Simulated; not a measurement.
Unnamed-code run on Cr3CdTe4 (P-43m, 8 atoms in the cell): self-consistent single point.

Computed with PBEsol, PAW files made with PBE (plane waves; the unnamed code).

```yaml
crystal:
  lattice:
    - [6.34279, 0.00000, 0.00000]
    - [0.00000, 6.34279, 0.00000]
    - [0.00000, 0.00000, 6.34279]
  atoms:
    - { symbol: Cr, position: [0.00000, 0.50000, 0.50000], spin: 3.0 }
    - { symbol: Cr, position: [0.50000, 0.00000, 0.50000], spin: 3.0 }
    - { symbol: Cr, position: [0.50000, 0.50000, 0.00000], spin: 3.0 }
    - { symbol: Cd, position: [0.00000, 0.00000, 0.00000] }
    - { symbol: Te, position: [0.26206, 0.26206, 0.26206] }
    - { symbol: Te, position: [0.26206, 0.73794, 0.73794] }
    - { symbol: Te, position: [0.73794, 0.73794, 0.26206] }
    - { symbol: Te, position: [0.73794, 0.26206, 0.73794] }
```
(The spins are starting values, not results.)

Reference input (self-consistent single point, DFT, PBEsol, plane waves, PAW files made with PBE): basis.ecutwfc = 420 eV; kpoints.mp_grid.grid = 3 3 3; hamiltonian.xc = pbesol; hamiltonian.pseudopotentials = {kind: paw} (the program's default PAW files); magnetization.spin_polarized = true; scf.occupations.method = gaussian; scf.occupations.width = 0.136 eV. This run's input differs from it in these lines:

Unnamed-code input:
```diff
@@ -16,3 +16,3 @@
 basis:
-  ecutwfc: 420.0 eV
+  ecutwfc: 840.0 eV
 kpoints:
```

Output (repeated stretches shortened):

```
SCF iter   1: F=—  HF=-45837.645047 eV  |F-HF|=—  |Δ(HF+E_count)|=         —  Δρ=4.97e-2 (↑1.45e-2 ↓4.97e-2)  dr2=8.49e0  dr2_m=1.61e0  M=11.998 μB ∫|m|=12.317 μB  β_m=0.30  ethr=3.10e-3  ⟨swp⟩=9.0  Hψ=2788  notcnv=0
Mixer restart at iter 1: flushing history
all-band conjugate gradients solve this SCF's bands
preconditioner: auto → Kerker (q_TF=auto, 2.426 Å⁻¹)
spin=Collinear: Kerker preconditioning applied to the charge; magnetization (m = ρ↑ − ρ↓) channel mixes plain (no charge-response kernel on spin).
   [... lines left out ...]
SCF iter  12: F=—  HF=-45836.718148 eV  |F-HF|=—  |Δ(HF+E_count)|=   2.70e-7  Δρ=3.28e-6 (↑3.28e-6 ↓2.94e-6)  dr2=3.01e-7  dr2_m=6.17e-10  M=12.000 μB ∫|m|=13.061 μB  β_m=0.98  ethr=1.45e-9  ⟨swp⟩=2.0  Hψ=833  notcnv=0  defer=56
SCF iter  13: F=-45836.718148 eV  HF=-45836.718148 eV  |F-HF|=9.34e-9  |Δ(HF+E_count)|=   1.57e-8  Δρ=1.41e-6 (↑1.41e-6 ↓1.35e-6)  dr2=4.72e-8  dr2_m=5.38e-11  M=12.000 μB ∫|m|=13.061 μB  ethr=7.94e-11  ⟨swp⟩=12.1  Hψ=3366  notcnv=0
SCF 1 converged in 13 iterations: F = -45836.718148 eV  dr2 = 4.72e-8
Magnetization: 12.0000 μB (69.0000 up, 57.0000 down)
Absolute magnetization: 13.0749 μB (∫|ρ↑−ρ↓|, with the PAW one-centre terms)
Spin contamination: 0.3360 ħ² per cell (⟨S²⟩ above its minimum at these occupations)
Per-site moments (μB) at R_I (Å): [(3.5759546117917114, 1.1159073141930917), (3.5759546117917123, 1.1159073141930917), (3.575954611791711, 1.1159073141930917), (0.052867017740895125, 1.1875874002191775), (-0.09871275390996052, 1.1159073141930917), [...]
Free energy (F): -45836.718148 eV
Internal energy: -45836.663291 eV  (E = F + TS)
E sigma→0 (E₀):  -45836.690719 eV
Entropy (-TS):   -0.054857 eV (-6.857 meV/atom)
Fermi energy:    7.365885 eV
--- Forces (eV/Å), atoms counted from 1 ---
  atom   1  Cr    -0.00000000     0.00000000     0.00000000
   [... lines left out ...]
  atom   8  Te    -0.01145414     0.01145414    -0.01145414
--- Stress (GPa, compression-positive) ---
       -2.395067       0.000000      -0.000000
        0.000000      -2.395067      -0.000000
       -0.000000      -0.000000      -2.395067
  P = ⅓ Tr σ = -2.3951 GPa (-23.951 kbar)
  The stress holds the Pulay correction. Without it, at fixed plane waves, as pw.x and ABINIT print it: P = -2.3960 GPa
```

The run converged in 13 iterations. Against the reference run the free energy drops by 1.5 meV/atom, the pressure hardly changes (-2.39 to -2.40 GPa), the largest force hardly changes (0.019 to 0.020 eV/Å) and the size of the net moment stays at 1.50 μB/atom.

The starting cell comes from a database of computed structures (which also holds hypothetical and non-ambient phases and stackings), without a prior relaxation at this level. Its lattice was rescaled by a random factor within 2.5 % of one. The magnetic order is the one reached from the typed start; others were not searched systematically. The unnamed code's pressure includes its estimate of the finite-basis (Pulay) stress.

Cost on one core of a shared machine: roughly 90 s.
